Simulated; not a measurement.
Consider a (001) superlattice of 4 unit cells of SrTiO3 and 4 of NaNbO3 (both in the cubic perovskite type), in-plane lattice that of KTaO3; the first cation plane of NaNbO3 is replaced by that of SrTiO3, so both interfaces are alike; the cell holds Sr5O24Ti4Nb4Na3 (NaNbO3 held in this type, which need not be the stable form; untilted and non-polar, as the cell's symmetry holds it, where a distortion can lie lower).

All values below come from PBE (plane waves to 420 eV, PAW). No spin–orbit coupling; the runs are not spin-polarised. Its k-point mesh 9×9×1, Fermi–Dirac width 0.05 eV.

Problem. Predict its period and gap.

Solution. period: 31.53 Å
in-plane lattice vector: 4.025 Å
strain of bulk SrTiO3 held on this lattice, in plane and along the normal: +2.24 %, then -1.30 %
strain of bulk NaNbO3 held on this lattice, in plane and along the normal: +1.22 %, then -0.42 %
PBE gap of the superlattice by band count: none or nearly none, so that it is metallic at this level
band offsets: not given, since the middle of a layer isn't like its bulk (the averaged potential bends, or planes rumple or pair)
